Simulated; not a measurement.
A structure of rutile IrO2 (1 0 0) on 3C silicon carbide (1 1 0) (film strained to the substrate, started from cuts of the bulks and a machine-learned relaxation) off equilibrium:

```
CELL_PARAMETERS angstrom
      3.09713     0.00000     0.11278
      3.09713     4.38000     0.13425
      1.69449     2.31445    24.43950
ATOMIC_POSITIONS crystal
  C  0.21503 0.21101 0.02820
  C  0.19411 0.67866 0.08809
  C  0.17075 0.14425 0.15373
  C  0.15292 0.61006 0.21661
  C  0.13534 0.07590 0.28068
  C  0.11594 0.54264 0.34356
  C  0.09376 0.00793 0.40771
  C  0.06613 0.47856 0.46886
  C  0.02637 0.94989 0.53450
  C  0.93947 0.46530 0.58689
  Si 0.44878 0.92029 0.09260
  Si 0.46707 0.46306 0.02577
  Si 0.40328 0.85881 0.21766
  Si 0.42095 0.39379 0.15378
  Si 0.36578 0.79150 0.34492
  Si 0.38584 0.32521 0.28080
  Si 0.31538 0.72641 0.47295
  Si 0.34437 0.25740 0.40790
  Si 0.24060 0.65633 0.59956
  Si 0.27681 0.19895 0.53504
  Ir 0.12892 0.98677 0.82056
  Ir 0.17111 0.53702 0.72264
  O  0.90223 0.32716 0.69744
  O  0.97522 0.82588 0.65654
  O  0.40889 0.23314 0.79032
  O  0.42184 0.75555 0.75588
  Ir 0.10199 0.42697 0.91819
  O  0.82626 0.23046 0.88565
  O  0.84224 0.74435 0.85440
  O  0.38747 0.08569 0.98122
  O  0.37574 0.61652 0.95977
```

These are PBE (plane waves to 420 eV, PAW) values and carry that method's errors. No spin–orbit coupling; the runs are not spin-polarised. Its k-point mesh 12×7×1, Fermi–Dirac width 0.05 eV.

What forces act on the atoms (eV/Å, in the order given), and what is the pressure?


```tsv
atom	Fx	Fy	Fz
C1	0.003	1.186	2.261
C2	0.014	0.031	0.558
C3	0.016	0.067	0.284
C4	0.011	0.032	0.024
C5	-0.023	-0.037	-0.008
C6	-0.043	-0.025	0.131
C7	-0.024	0.091	0.198
C8	-0.027	0.244	0.853
C9	-0.033	0.276	0.339
C10	0.179	-0.704	0.680
Si11	0.024	0.427	-0.720
Si12	-0.120	0.462	1.075
Si13	0.011	0.145	0.036
Si14	0.064	-0.182	-0.445
Si15	-0.019	-0.048	-0.159
Si16	-0.017	-0.010	0.005
Si17	-0.084	-0.057	-0.792
Si18	-0.019	-0.120	-0.466
Si19	-0.133	1.050	-0.076
Si20	-0.135	-0.639	-0.495
Ir21	0.021	0.055	0.701
Ir22	0.050	1.314	1.043
O23	0.154	-0.522	-0.831
O24	-0.006	-0.277	-0.241
O25	-0.039	-0.202	-0.225
O26	0.069	-0.574	0.064
Ir27	-0.057	-1.060	-0.323
O28	0.047	-0.226	-0.815
O29	0.006	0.675	-0.104
O30	0.092	-0.875	-2.534
O31	0.018	-0.498	-0.014
```

Pressure: 3.37 GPa.
